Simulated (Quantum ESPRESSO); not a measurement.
Quantum ESPRESSO 7.5, DFT, PBE, plane waves, PseudoDojo 0.5 standard norm-conserving PBE (local tails restored to the Coulomb form): fcc Ni, atoms displaced, 4 atoms, spin-polarised from a ferromagnetic start (nspin = 2, starting_magnetization 0.1 on Ni). Basis and mesh were picked for this test and aren't claimed converged.

| Property | Value |
|---|---|
| cell | 3.52, 3.52, 3.52 Å; 90, 90, 90° |
| distance to the nearest atom | 2.44 to 2.45 Å |
| task | scf |
| k mesh | 4×4×4 |
| ecutwfc | 98 Ry |
| ecutrho | 392 Ry |
| occupations | smearing |
| smearing | mv |
| degauss | 0.02 Ry |
| conv_thr | 4e-09 Ry |
| k-point pools (-nk) | 24 |
| diagonalization | david (default) |
| mixing_mode | plain (default) |
| mixing_beta | 0.7 (default) |
| mixing_ndim | 8 (default) |
| k-points computed (for each spin) (base settings) | 36 |
| bands (base settings) | 43 |
| electrons (base settings) | 72 |
| G-vectors of the density (base settings) | 38641 |
| FFT grid (base settings) | 45×45×45 |

Machine A. Hardware: AMD EPYC (Zen 5), 96 cores on 1 socket, no SMT, 12 L3 cache groups.

Machine B. Machine: one whole node, Intel Xeon 6 (Granite Rapids), 96 cores on 1 socket, 2 hardware threads a core, 3 L3 cache groups, 3 NUMA nodes.

Wall times, medians of two to five repeats, each run alone on the node (launch to exit). Processes are pinned to neighbouring cores unless said otherwise. The build: conda-forge: Open MPI 5.0, OpenMP, OpenBLAS 0.3.34 (pthreads), FFTW, ScaLAPACK, ELPA; another build can shift the numbers. Scratch files lie in a memory file system. The time of a restarted run leaves out the earlier run that it starts from.

All on 96 ranks. Base settings, kept where nothing else is said: tprnfor = true, tstress = false, nbnd = 43 (default), startingpot = atomic (default), start = no earlier run (default), disk_io = low (default), startingwfc = atomic+random (default). On machine A:

```csv
run,wall time on A
the base settings,5.2 s
nbnd = 49,5.5 s
"startingpot = file, start = density of a run with one atom 0.03 Å away",6.1 s
tprnfor = false,4.8 s
disk_io = medium,4.8 s
startingwfc = atomic,5.2 s
tstress = true,5.0 s
disk_io = nowf,4.9 s
```

What do these runs take on the other node, and does the best choice change?


| run | A | B | B over A |
|---|---|---|---|
| the base settings | 5.2 s | 3.9 s | 0.75 |
| nbnd = 49 | 5.5 s | 4.3 s | 0.78 |
| startingpot = file, start = density of a run with one atom 0.03 Å away | 6.1 s | 4.7 s | 0.77 |
| tprnfor = false | 4.8 s | 4.0 s | 0.84 |
| disk_io = medium | 4.8 s | 4.0 s | 0.83 |
| startingwfc = atomic | 5.2 s | 4.1 s | 0.78 |
| tstress = true | 5.0 s | 4.1 s | 0.81 |
| disk_io = nowf | 4.9 s | 4.1 s | 0.84 |

B takes 0.75 to 0.84 times the time of A. The shortest run is tprnfor = false on A and the base settings on B, though on at least one machine the two are level within 8 % or the scatter of repeats.
